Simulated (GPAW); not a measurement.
# Short convergence ladders for Rh (Fm-3m, 1 atom in the cell)

```yaml
crystal:
  lattice:
    - [0.00000, 1.90950, 1.90950]
    - [1.90950, 0.00000, 1.90950]
    - [1.90950, 1.90950, 0.00000]
  atoms:
    - { symbol: Rh, position: [0.00000, 0.00000, 0.00000] }
```

Base method: PBE, GPAW PAW datasets PBE (gpaw-data 1.0.1) (plane waves; GPAW).

Base settings: mode = pw; ecut = 550 eV; xc = PBE; kpts = 13 13 13; mesh shift (steps) = 0 0 0; occupations.name = fermi-dirac; occupations.width = 0.1 eV; nbands = -5; convergence.forces = 0.001 eV/Å; symmetry.symmorphic = false.

**The width of Fermi-Dirac smearing**

In this ladder: kpts = 21 21 21.

Narrow widths need finer meshes than wide ones, so the last steps can hold mesh noise.

Only quantities that move along the ladder and can be compared are tabulated; pressure is left out, as mesh noise can rule it at narrow widths, and the force on the single atom is zero by symmetry.

```tsv
occupations.width	free energy less the last step's (meV/atom)	energy extrapolated to zero width less the last step's (meV/atom)
1 eV	-1910.64	-241.79
0.5 eV	-542.80	-36.67
0.3 eV	-200.66	-3.68
0.2 eV	-86.27	1.26
0.1 eV	-16.70	0.67
0.05 eV	0.00	0.00
```

Widest occupations.width that holds the free energy within 5 meV/atom: not settled: the last two steps still differ by 17 meV/atom, over half the tolerance, so the ladder does not show it.

State of the energy extrapolated to zero width at the end of the ladder: still drifting one way, by 1.3 meV/atom over the last two steps, so the last step is no safe reference.

The extrapolation to zero width removes most of the smearing's effect on the energy.

**The width of cold smearing**

In this ladder: kpts = 21 21 21; occupations.name = marzari-vanderbilt.

Narrow widths need finer meshes than wide ones, so the last steps can hold mesh noise.

Only quantities that move along the ladder and can be compared are tabulated; pressure is left out, as mesh noise can rule it at narrow widths, and the force on the single atom is zero by symmetry.

```tsv
occupations.width	free energy less the last step's (meV/atom)
1 eV	-2.52
0.5 eV	-3.59
0.3 eV	-0.81
0.2 eV	-0.27
0.1 eV	-0.09
0.05 eV	0.00
```

Widest occupations.width that holds the free energy within 2 meV/atom of the last step, with all finer ones: 0.3 eV; the step before is off by 3.6 meV/atom.

**The setting conv density**

In this ladder: convergence.forces = default. Moved along: convergence.energy, convergence.eigenstates.

The mesh stays at the base's, so the ladder's end is converged at best in this setting alone.

Only quantities that move along the ladder and can be compared are tabulated.

```tsv
convergence.density	pressure (GPa)
0.01 e/electron	6.49
0.001 e/electron	3.91
0.0001 e/electron	4.55
1e-06 e/electron	4.54
1e-07 e/electron	4.54
```

Coarsest convergence.density that holds the pressure within 0.5 GPa of the last step, with all finer ones: 0.0001 e/electron; the step before is off by 0.63 GPa.

On the base run: the starting cell has typed, rounded lattice constants, without a prior relaxation at this level. Its lattice was rescaled by up to half a per cent. Spin polarisation is off. In the base run, with a pressure of about 5 GPa the cell is away from its equilibrium volume at this level.

Left out of this page: 4 runs of the series outside the window shown, repeating another row's setting, or not comparable.
